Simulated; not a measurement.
**A computed series for HfO2: response to strain**

The parent structure is HfO2 in the fluorite structure (space group Fm-3m, No. 225; a = 5.059 Å). Axes: x, y, z lie along the cube axes.

Strains are applied to the cell and any free atomic positions relax; under biaxial strain the out-of-plane vector relaxes too.

Method: plane-wave PAW DFT at the r2SCAN level (unnamed code 500 eV), scalar-relativistic without spin-orbit coupling, earlier PAW set.

| case | band gap | gap character | electron mass | shortest interatomic distance |
|---|---|---|---|---|
| base | 4.30 eV | direct at X | 1.0 mₑ along k, 0.75 mₑ across (at X) | 2.191 Å |
| biaxial strain −0.55 %, plane normal [001], relaxed out of plane | 4.29 eV | direct at X | 1.1 mₑ along k, 0.76 mₑ across (at X) | 2.184 Å |
| biaxial strain +1.57 %, plane normal [001], relaxed out of plane | 4.06 eV | direct at M | 1.2 mₑ along k, 0.76 mₑ across (at M) | 2.210 Å |
| isotropic strain −1.98 % | 4.46 eV | direct at X | 1.1 mₑ along k, 0.73 mₑ across (at X) | 2.147 Å |
| isotropic strain −1.37 % | 4.41 eV | direct at X | 1.1 mₑ along k, 0.74 mₑ across (at X) | 2.161 Å |
| isotropic strain −0.69 % | 4.36 eV | direct at X | 1.1 mₑ along k, 0.75 mₑ across (at X) | 2.175 Å |
| isotropic strain +5.35 % | 3.86 eV | direct at X | 1.4 mₑ along k, 0.84 mₑ across (at X) | 2.308 Å |
| uniaxial strain ε_zz = +4.03 % | 3.88 eV | indirect, X → Γ | 0.43 mₑ along z, 1.2 mₑ across (at Γ) | 2.220 Å |
| tensor shear ε_xz = −0.71 % | 4.30 eV | direct at X | – | 2.183 Å |
| tensor shear ε_xz = +3.77 % | 4.31 eV | direct at X | – | 2.152 Å |

With Hf present, leaving out spin-orbit coupling can change the band edges. Masses are band curvatures over ±0.01 Å⁻¹ around the edge. Along k means along the line from Γ to the band edge. No phonon test of stability was made. This is not the structure that HfO2 has at room temperature and ambient pressure. Labels are those of the standard path for the cell's own space group.
